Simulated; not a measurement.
A 96-atom cell of Si on the N site in wurtzite AlN, charge +1, off equilibrium (a step of a relaxation). All values below come from PBE, PAW (plane waves to 420 eV). 2×2×2 shifted k-points, spin-polarised from a moment of 2 μB. The relaxation began from the geometry relaxed at the charge before, with small random moves. Other starts of this defect can end lower.

```
96
Lattice="9.391 0.000 0.000 0.000 10.844 0.000 0.000 0.000 10.036" Properties=species:S:1:pos:R:3 pbc="T T T"
Al     0.006     1.825     4.976
Al    -0.031     3.993     2.604
Al     1.786     0.691     2.655
Al     1.598     4.548     5.015
Si    -0.006     1.831     1.817
N      0.000     3.657     4.479
N      1.611     0.852     4.543
N      1.589     4.598     1.901
Al    -0.012     1.857     9.526
Al    -0.001     3.683     7.411
Al     1.602     0.877     7.436
Al     1.563     4.536     9.992
N      0.000     1.819     6.949
N      0.004     3.718     9.298
N      1.622     0.870     9.339
N      1.599     4.553     6.902
Al    -0.001     7.234     5.004
Al     0.022     9.043     2.493
Al     1.588     6.388     2.490
Al     1.573     9.888     5.049
N      0.001     7.231     1.900
N      0.000     9.043     4.408
N      1.571     6.345     4.405
N      1.598     9.835     1.901
Al    -0.001     7.244    10.025
Al    -0.003     9.023     7.536
Al     1.569     6.342     7.514
Al     1.588     9.951    10.014
N     -0.001     7.227     6.917
N     -0.009     9.052     9.445
N      1.568     6.359     9.420
N      1.567     9.904     6.937
Al     3.170     1.822     5.045
Al     3.116     3.606     2.491
Al     4.687     0.896     2.494
Al     4.694     4.513     5.006
N      3.154     1.784     1.909
N      3.130     3.609     4.418
N      4.695     0.901     4.405
N      4.687     4.493     1.900
Al     3.120     1.815    10.006
Al     3.134     3.630     7.528
Al     4.697     0.908     7.538
Al     4.693     4.510    10.033
N      3.154     1.827     6.934
N      3.117     3.613     9.451
N      4.699     0.910     9.444
N      4.694     4.517     6.926
Al     3.139     7.221     5.015
Al     3.175     8.980     2.505
Al     4.691     6.289     2.497
Al     4.696     9.940     5.019
N      3.164     7.214     1.887
N      3.142     9.027     4.412
N      4.694     6.312     4.411
N      4.692     9.944     1.906
Al     3.138     7.231    10.013
Al     3.142     9.025     7.529
Al     4.697     6.322     7.515
Al     4.696     9.941    10.027
N      3.139     7.234     6.917
N      3.139     9.033     9.433
N      4.692     6.310     9.421
N      4.695     9.950     6.921
Al     6.227     1.823     5.038
Al     6.269     3.637     2.503
Al     7.577     0.687     2.671
Al     7.783     4.554     5.026
N      6.247     1.777     1.895
N      6.260     3.607     4.398
N      7.761     0.856     4.533
N      7.757     4.613     1.903
Al     6.279     1.787    10.026
Al     6.250     3.627     7.532
Al     7.785     0.882     7.431
Al     7.817     4.545     9.991
N      6.235     1.826     6.924
N      6.266     3.618     9.444
N      7.768     0.880     9.334
N      7.783     4.550     6.910
Al     6.245     7.230     5.013
Al     6.211     8.990     2.495
Al     7.790     6.405     2.491
Al     7.819     9.891     5.046
N      6.215     7.224     1.889
N      6.252     9.030     4.411
N      7.819     6.344     4.407
N      7.777     9.851     1.886
Al     6.245     7.230    10.014
Al     6.245     9.031     7.530
Al     7.815     6.347     7.521
Al     7.828     9.946    10.018
N      6.247     7.232     6.921
N      6.245     9.031     9.425
N      7.823     6.352     9.425
N      7.823     9.904     6.931
```

### Question
Which atoms (counted from 1) feel the largest forces, and how much energy is released by the end of this relaxation?

### Answer

```tsv
atom	Fx	Fy	Fz	size (eV/Å)
N15	-0.53	0.41	0.20	0.70
Al18	-0.59	-0.30	0.13	0.68
N24	0.55	0.38	-0.11	0.67
N71	0.49	0.37	-0.23	0.66
Al66	-0.26	-0.54	-0.19	0.62
Al1	-0.12	-0.61	0.05	0.62
```
Relaxation lowers the energy by 0.16 eV.
